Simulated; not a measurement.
Unnamed-code run on Fe2Si (I4mm, 3 atoms in the cell): self-consistent single point.

Computed with PBEsol, default PAW files made with PBE (plane waves; the unnamed code).

The change in words: lattice scaled by 0.98. Reference geometry:
```
Fe2Si
1.0
   -1.34344     1.34344     4.43921
    1.34344    -1.34344     4.43921
    1.34344     1.34344    -4.43921
Fe Si
2 1
Cartesian
  0.00000   0.00000   3.06538
  0.00000   0.00000   5.86304
  0.00000   0.00000   0.00000
```
Moments meant for the start (each program seeds them in its own way; μB, in the order of the atoms Fe Fe Si): 4.0 4.0 0.0.

Reference input (self-consistent single point, DFT, PBEsol, plane waves, default PAW files made with PBE): basis.ecutwfc = 420 eV; kpoints.mp_grid.grid = 12 12 12; hamiltonian.xc = pbesol; hamiltonian.pseudopotentials = {kind: paw} (the program's default PAW files); magnetization.spin_polarized = true; scf.occupations.method = gaussian; scf.occupations.width = 0.1 eV. This run's input differs from it in these lines:

```diff
@@ -2,5 +2,5 @@
   lattice:
-    - [-1.343443, 1.343443, 4.439212]
-    - [1.343443, -1.343443, 4.439212]
-    - [1.343443, 1.343443, -4.439212]
+    - [-1.316574, 1.316574, 4.350428]
+    - [1.316574, -1.316574, 4.350428]
+    - [1.316574, 1.316574, -4.350428]
   atoms:
```

Output (repeated stretches shortened):

```
SCF iter   1: F=—  HF=-9522.640612 eV  |F-HF|=—  |Δ(HF+E_count)|=         —  Δρ=3.46e-1 (↑3.46e-1 ↓1.90e-1)  dr2=6.35e0  dr2_m=1.94e1  M=2.135 μB ∫|m|=2.363 μB  β_m=0.30  ethr=3.10e-3  ⟨swp⟩=5.3  Hψ=35699  notcnv=0
Mixer restart at iter 1: flushing history
all-band conjugate gradients solve this SCF's bands
preconditioner: auto → Kerker (q_TF=auto, 2.810 Å⁻¹)
spin=Collinear: Kerker preconditioning applied to the charge; magnetization (m = ρ↑ − ρ↓) channel mixes plain (no charge-response kernel on spin).
   [... lines left out ...]
SCF iter  12: F=—  HF=-9520.232205 eV  |F-HF|=—  |Δ(HF+E_count)|=   1.61e-8  Δρ=8.80e-6 (↑8.80e-6 ↓7.91e-6)  dr2=6.17e-8  dr2_m=1.33e-9  M=2.060 μB ∫|m|=2.296 μB  β_m=0.82  ethr=1.60e-9  ⟨swp⟩=2.0  Hψ=10932  notcnv=0  defer=777
SCF iter  13: F=-9520.232205 eV  HF=-9520.232205 eV  |F-HF|=2.54e-8  |Δ(HF+E_count)|=   7.26e-9  Δρ=5.12e-6 (↑4.25e-6 ↓5.12e-6)  dr2=2.61e-8  dr2_m=6.29e-10  M=2.060 μB ∫|m|=2.296 μB  ethr=1.71e-10  ⟨swp⟩=7.4  Hψ=36719  notcnv=0
SCF 1 converged in 13 iterations: F = -9520.232205 eV  dr2 = 2.61e-8
Magnetization: 2.0604 μB (19.0302 up, 16.9698 down)
Absolute magnetization: 2.2963 μB (∫|ρ↑−ρ↓|, with the PAW one-centre terms)
Spin contamination: 0.0255 ħ² per cell (⟨S²⟩ above its minimum at these occupations)
Per-site moments (μB) at R_I (Å): [(1.0101461838377215, 0.9477990468036585), (1.1313681253871055, 0.9597832910231301), (-0.04278457066589884, 0.9477990468036585)]
Free energy (F): -9520.232205 eV
Internal energy: -9520.219590 eV  (E = F + TS)
E sigma→0 (E₀):  -9520.225897 eV
Entropy (-TS):   -0.012615 eV (-4.205 meV/atom)
Fermi energy:    19.508570 eV
--- Forces (eV/Å), atoms counted from 1 ---
  atom   1  Fe     0.00000000    -0.00000000    -0.89790096
  atom   2  Fe    -0.00000000     0.00000000     0.63462900
  atom   3  Si    -0.00000000    -0.00000000     0.26328796
--- Stress (GPa, compression-positive) ---
        9.512063       0.000000       0.000000
        0.000000       9.512063       0.000000
       -0.000000       0.000000       8.801836
  P = ⅓ Tr σ = 9.2753 GPa (92.753 kbar)
  The stress holds the Pulay correction. Without it, at fixed plane waves, as pw.x and ABINIT print it: P = 9.1652 GPa
```

The run converged in 13 iterations. Against the reference run the free energy goes up by 5.1 meV/atom, the pressure goes from -5.86 to 9.28 GPa, the largest force goes from 0.686 to 0.898 eV/Å and the size of the net moment goes from 0.77 to 0.69 μB/atom.

The starting cell comes from a database of computed structures (which also holds hypothetical and non-ambient phases and stackings), without a prior relaxation at this level. Its lattice was rescaled by up to half a per cent. One atom was moved a little off its site on purpose. For this run, on top of that: lattice scaled by 0.98. The magnetic order is the one reached from the typed start; others were not searched systematically. With a pressure of about 9 GPa the cell is away from its equilibrium volume at this level. The unnamed code's pressure includes its estimate of the finite-basis (Pulay) stress.

Keys are those of the unnamed code.
